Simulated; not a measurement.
Consider this model of amorphous indium oxide (In₂₈O₄₂).

```yaml
crystal:
  lattice:
    - [10.13652, 0.00000, 0.00000]
    - [0.00000, 10.13652, 0.00000]
    - [0.00000, 0.00000, 10.13652]
  atoms:
    - { symbol: In, position: [0.96653, 0.26175, 0.08978] }
    - { symbol: In, position: [0.57635, 0.28982, 0.13117] }
    - { symbol: In, position: [0.09945, 0.56286, 0.30272] }
    - { symbol: In, position: [0.78692, 0.53357, 0.19120] }
    - { symbol: In, position: [0.64420, 0.55321, 0.66539] }
    - { symbol: In, position: [0.28695, 0.17459, 0.37702] }
    - { symbol: In, position: [0.90168, 0.56812, 0.86947] }
    - { symbol: In, position: [0.32197, 0.53742, 0.62753] }
    - { symbol: In, position: [0.24710, 0.08170, 0.01452] }
    - { symbol: In, position: [0.80306, 0.25671, 0.77995] }
    - { symbol: In, position: [0.49666, 0.61332, 0.32904] }
    - { symbol: In, position: [0.37829, 0.96276, 0.66483] }
    - { symbol: In, position: [0.17128, 0.80369, 0.47900] }
    - { symbol: In, position: [0.17676, 0.72415, 0.85325] }
    - { symbol: In, position: [0.52170, 0.64632, 0.96300] }
    - { symbol: In, position: [0.94436, 0.86457, 0.04228] }
    - { symbol: In, position: [0.29672, 0.43663, 0.10575] }
    - { symbol: In, position: [0.77902, 0.85286, 0.76247] }
    - { symbol: In, position: [0.93722, 0.37470, 0.50863] }
    - { symbol: In, position: [0.46149, 0.29018, 0.79883] }
    - { symbol: In, position: [0.65701, 0.08808, 0.56855] }
    - { symbol: In, position: [0.57294, 0.00483, 0.95423] }
    - { symbol: In, position: [0.81310, 0.77385, 0.42859] }
    - { symbol: In, position: [0.00339, 0.08047, 0.55529] }
    - { symbol: In, position: [0.14514, 0.32561, 0.81102] }
    - { symbol: In, position: [0.50394, 0.96190, 0.29876] }
    - { symbol: In, position: [0.28505, 0.79170, 0.15842] }
    - { symbol: In, position: [0.79305, 0.10451, 0.27966] }
    - { symbol: O, position: [0.78186, 0.31640, 0.19890] }
    - { symbol: O, position: [0.30827, 0.57727, 0.25182] }
    - { symbol: O, position: [0.82508, 0.19533, 0.46285] }
    - { symbol: O, position: [0.31711, 0.30070, 0.95807] }
    - { symbol: O, position: [0.83270, 0.05183, 0.69440] }
    - { symbol: O, position: [0.47375, 0.51394, 0.79051] }
    - { symbol: O, position: [0.82854, 0.46094, 0.67674] }
    - { symbol: O, position: [0.10633, 0.52862, 0.81504] }
    - { symbol: O, position: [0.49902, 0.53474, 0.51514] }
    - { symbol: O, position: [0.48482, 0.83718, 0.06009] }
    - { symbol: O, position: [0.39404, 0.80005, 0.35440] }
    - { symbol: O, position: [0.91377, 0.64968, 0.07726] }
    - { symbol: O, position: [0.94541, 0.05387, 0.15663] }
    - { symbol: O, position: [0.69804, 0.95696, 0.39882] }
    - { symbol: O, position: [0.60987, 0.08357, 0.17006] }
    - { symbol: O, position: [0.68799, 0.68841, 0.29155] }
    - { symbol: O, position: [0.29120, 0.76393, 0.68114] }
    - { symbol: O, position: [0.57823, 0.95350, 0.72483] }
    - { symbol: O, position: [0.29875, 0.33029, 0.66828] }
    - { symbol: O, position: [0.70086, 0.65239, 0.85731] }
    - { symbol: O, position: [0.62374, 0.26935, 0.66761] }
    - { symbol: O, position: [0.00006, 0.25928, 0.67564] }
    - { symbol: O, position: [0.76568, 0.92937, 0.95504] }
    - { symbol: O, position: [0.37886, 0.06190, 0.85396] }
    - { symbol: O, position: [0.30979, 0.63562, 0.99557] }
    - { symbol: O, position: [0.20779, 0.00234, 0.54743] }
    - { symbol: O, position: [0.10845, 0.77009, 0.27524] }
    - { symbol: O, position: [0.57394, 0.50826, 0.12557] }
    - { symbol: O, position: [0.96925, 0.77309, 0.83594] }
    - { symbol: O, position: [0.45653, 0.07912, 0.47747] }
    - { symbol: O, position: [0.72344, 0.73505, 0.60313] }
    - { symbol: O, position: [0.61002, 0.21979, 0.93546] }
    - { symbol: O, position: [0.09697, 0.40695, 0.16272] }
    - { symbol: O, position: [0.97268, 0.87571, 0.50246] }
    - { symbol: O, position: [0.30564, 0.02910, 0.20908] }
    - { symbol: O, position: [0.87365, 0.36996, 0.93704] }
    - { symbol: O, position: [0.90458, 0.53310, 0.37654] }
    - { symbol: O, position: [0.16238, 0.59122, 0.50475] }
    - { symbol: O, position: [0.07978, 0.17249, 0.93946] }
    - { symbol: O, position: [0.40030, 0.30443, 0.24632] }
    - { symbol: O, position: [0.09262, 0.22915, 0.41491] }
    - { symbol: O, position: [0.15922, 0.87992, 0.00407] }
```

Methods: PBE, scalar-relativistic without spin-orbit coupling; HSE06, scalar-relativistic without spin-orbit coupling. Neutral PBE cell, which sets geometry, pressure and energy: sampling: a 2×2×2 Γ-centred mesh; Fermi-Dirac width 0.02 eV; no spin polarisation. Exact exchange is cut at the faces of this 10 Å cell, which leaves hybrid gaps a finite-size error.

Preparation: random packing, a CHGNet melt and quench, and a DFT relaxation. O atoms were pushed apart under 1.9 Å during the dynamics, to hinder bonds among them. It is the lowest in DFT energy of 2 quenches. It is a model cell: composition and starting density were chosen by hand, and all elements were melted together. No dispersion term was used. Its density started from a set value of 6.20 and ended at 6.20 g/cm³. Cooling (nominally 350 K/ps over its main leg) ran many orders faster than in experiment, which tends to leave more defects and strain. A cell of this size samples the disorder only roughly. The volume was held where the preparation left it.

Question: Give the pressure, the energy against reference phases and the spacing of the highest filled and lowest empty levels.

Answer: 
The pressure on a 2×2×2 Γ-centred mesh comes out as -1.01 GPa and the largest force and stress component on that mesh (the relaxation ran on the zone centre alone) is 0.06 eV/Å and 2.4 GPa. The energy relative to bixbyite In2O3 (lowest mix at this level among the phases computed, not always the ambient ones) is 0.194 eV/atom and the level gap on a 2×2×2 Γ-centred mesh (PBE) comes out as 0.43 eV. The level gap at the zone centre (PBE) is 0.43 eV. The level gap at the zone centre (HSE06) is 1.79 eV and the distance between the nearest levels spread over more than a fifth of the atoms or a third of the atoms of their main element (six at least) (PBE, zone centre) is 0.49 eV.

Question: At PBE and the zone centre, how localised are the states just below and above the Fermi level (participation number: the atoms over which a state spreads)?

Answer: The highest filled state is spread over 7.5 atoms' worth, largest on O69, with weights by element (charge in smoothed Voronoi cells) O 0.95, In 0.05. The lowest empty state is spread over 64.8 atoms' worth, largest on In16, with weights by element (charge in smoothed Voronoi cells) O 0.59, In 0.41.

At PBE the levels at the filled edge of the gap are localised (band-tail or defect states).

Bonds are counted up to In-In 3.12 Å, In-O 2.72 Å, O-O 1.58 Å. Two cations that share two anions don't count as bonded, nor two that share one unless they lie closer than In-In 3.04 Å.
